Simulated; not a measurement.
The (111) surface of LaB6 in its 1x1 cell (cut with top plane La, bottom plane La), outermost plane spacing 0.48 Å in the ideal cut (one of several cuts of this face), with 1 La a cell over the bulk's ratio

The numbers are results of PBE (plane waves to 420 eV, PAW), not measurements.

Model: 29-atom slab, B24La5, 9.6 Å thick at the start (thin: gaps and levels are the slab's own), 8x8x1 mesh, Fermi-Dirac 0.1 eV, dipole correction, all atoms relaxed; held to the start's symmetry, so lower structures may exist; no spin, no spin-orbit, no U.

```
Quantity                                                      Result
-----------------------------  -------------------------------------
work function of the top face                                3.21 eV
energy released by relaxation                                0.55 eV
cost                           about 3 core-minutes (a rough figure)
```
